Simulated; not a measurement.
Functionals compared on the (111)B surface of zinc-blende InP, P-terminated, H on every top atom (bottom of the slab: 3 H on 4 bottom sites), in the program (plane waves, PAW). The structure was relaxed with PBE; the other rows are single points on it. Cutoff 420 eV (500 eV for r2SCAN).

Set-up: 39 atoms, 14.4 Å thick at the start with caps and adatoms; mesh 3x3x1; 0.025 eV smearing; dipole correction on; 8 atoms held, the rest relaxed; symmetry of the start imposed; spin-polarised, no spin-orbit, no U. The slab shows no gap on its mesh. The starting moment vanished. It is one candidate, not shown to be the stable structure of the face. These notes are the PBE run's. r2SCAN: The program's check for a lower electronic state was not made.

```json
[
 {"functional": "PBE", "work function of the top face (eV)": "2.16", "rough cost of the single point": "–"},
 {"functional": "r2SCAN", "work function of the top face (eV)": "(withheld)", "rough cost of the single point": "roughly 16 core-minutes"}
]
```

Question: Some entries are withheld; supply them.

Answer: 
- r2SCAN, work function of the top face (eV): 1.96

The program is a code for electronic structure.
